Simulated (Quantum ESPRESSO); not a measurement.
# Parameter sweep on Zr6Al16Ir7 (Fm-3m, 29 atoms in the cell)

```yaml
crystal:
  lattice:
    - [0.00000, 6.14410, 6.14410]
    - [6.14410, 0.00000, 6.14410]
    - [6.14410, 6.14410, 0.00000]
  atoms:
    - { symbol: Zr, position: [0.18965, 0.18965, 0.81035] }
    - { symbol: Zr, position: [0.81035, 0.81035, 0.18965] }
    - { symbol: Zr, position: [0.81035, 0.18965, 0.18965] }
    - { symbol: Zr, position: [0.18965, 0.81035, 0.81035] }
    - { symbol: Zr, position: [0.18965, 0.81035, 0.18965] }
    - { symbol: Zr, position: [0.81035, 0.18965, 0.81035] }
    - { symbol: Al, position: [0.38025, 0.38025, 0.85925] }
    - { symbol: Al, position: [0.61975, 0.61975, 0.14075] }
    - { symbol: Al, position: [0.61975, 0.14075, 0.61975] }
    - { symbol: Al, position: [0.38025, 0.85925, 0.38025] }
    - { symbol: Al, position: [0.38025, 0.38025, 0.38025] }
    - { symbol: Al, position: [0.61975, 0.61975, 0.61975] }
    - { symbol: Al, position: [0.14075, 0.61975, 0.61975] }
    - { symbol: Al, position: [0.85925, 0.38025, 0.38025] }
    - { symbol: Al, position: [0.16319, 0.16319, 0.51043] }
    - { symbol: Al, position: [0.83681, 0.83681, 0.48957] }
    - { symbol: Al, position: [0.83681, 0.48957, 0.83681] }
    - { symbol: Al, position: [0.16319, 0.51043, 0.16319] }
    - { symbol: Al, position: [0.16319, 0.16319, 0.16319] }
    - { symbol: Al, position: [0.83681, 0.83681, 0.83681] }
    - { symbol: Al, position: [0.48957, 0.83681, 0.83681] }
    - { symbol: Al, position: [0.51043, 0.16319, 0.16319] }
    - { symbol: Ir, position: [0.50000, 0.50000, 0.50000] }
    - { symbol: Ir, position: [0.50000, 0.50000, 0.00000] }
    - { symbol: Ir, position: [0.00000, 0.00000, 0.50000] }
    - { symbol: Ir, position: [0.00000, 0.50000, 0.50000] }
    - { symbol: Ir, position: [0.50000, 0.00000, 0.00000] }
    - { symbol: Ir, position: [0.50000, 0.00000, 0.50000] }
    - { symbol: Ir, position: [0.00000, 0.50000, 0.00000] }
```

Base run A: Quantum ESPRESSO with PBEsol, PseudoDojo standard norm-conserving (PBESOL) pseudopotentials, self-consistent single point.

Its settings: ecutwfc = 70 Ry; occupations = smearing; smearing = fd; degauss = 0.0099958 Ry; potentials = {Zr: Zr.upf, Al: Al.upf, Ir: Ir.upf}; K_POINTS = automatic 3 3 3 0 0 0; conv_thr = 1e-09 Ry; mixing_beta = 0.5.

The starting cell comes from a database of computed structures (which also holds hypothetical and non-ambient phases and stackings), without a prior relaxation at this level. Spin polarisation is off.

ΔF is the free energy per atom less that of run A. 

Run A gave: pressure (GPa) -1.59; largest force (eV/Å) 0.099; TS (meV/atom) 35.8.

Runs:
- B: smearing, degauss = gauss, 0.0036749 Ry
- C: smearing, degauss = gauss, 0.0147 Ry
- D: smearing, degauss = fd, 0.0036749 Ry
- E: smearing, degauss = fd, 0.02205 Ry

**Question.** What does run D change against A?

**Answer.** The free energy rises by 17.0 meV/atom, the pressure goes from -1.59 to -1.71 GPa and the largest force hardly changes (0.099 to 0.102 eV/Å).

**Question.** What does run B change against A?

**Answer.** The free energy goes up by 19.9 meV/atom, the pressure goes from -1.59 to -1.75 GPa and the largest force goes from 0.099 to 0.103 eV/Å.

**Question.** What does run E change against A?

**Answer.** The free energy drops by 61.8 meV/atom, the pressure goes from -1.59 to -1.16 GPa and the largest force goes from 0.099 to 0.267 eV/Å.

| run | ΔF (meV/atom) | pressure (GPa) | largest force (eV/Å) | TS (meV/atom) |
|---|---|---|---|---|
| A | 0.00 | -1.59 | 0.099 | 35.8 |
| B | 19.9 | -1.75 | 0.103 | 1.3 |
| C | 12.6 | -1.68 | 0.097 | 13.9 |
| D | 17.0 | -1.71 | 0.102 | 6.3 |
| E | -61.8 | -1.16 | 0.267 | 146.7 |
